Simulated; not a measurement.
## H on the 1x1 (10-10) surface of wurtzite AlN (cut with top plane Al + N), one in a 2x1 cell, started at the site 'top Al #2'

The numbers are results of r2SCAN, at the PBE geometry and the start's symmetry (plane waves to 500 eV, PAW), not measurements.

Set-up: 33 atoms, 8.9 Å thick at the start under the adsorbate (thin: gaps and levels are the slab's own); mesh 3x4x1; 0.01 eV smearing; dipole correction on; single point; on the structure that PBE left under its start's symmetry; spin-polarised, ending with about 1.0 μB a cell, a value that depends on the mesh; orders that need a larger cell were not tried, no spin-orbit, no U, no dispersion correction. Its gap by band count is narrow, 0.07 eV on this mesh, and the smearing reaches across it. The program's check for a lower electronic state was not made.

- adsorption energy against ½ H2(g) at the same level = 1.71 eV
- change of the step from the bottom to the top vacuum level, against the clean slab = 0.23 eV
- height of the binding atom over the mean of the host atoms within 0.3 Å of the top one = 1.380 Å
- nearest host atoms of the binding atom = Al at 1.97 Å, Al at 1.97 Å, N at 2.40 Å
- note = the adsorbate left its starting site by 2.5 Å

A negative adsorption energy means that the adsorbate is more stable on the surface than in its reference.
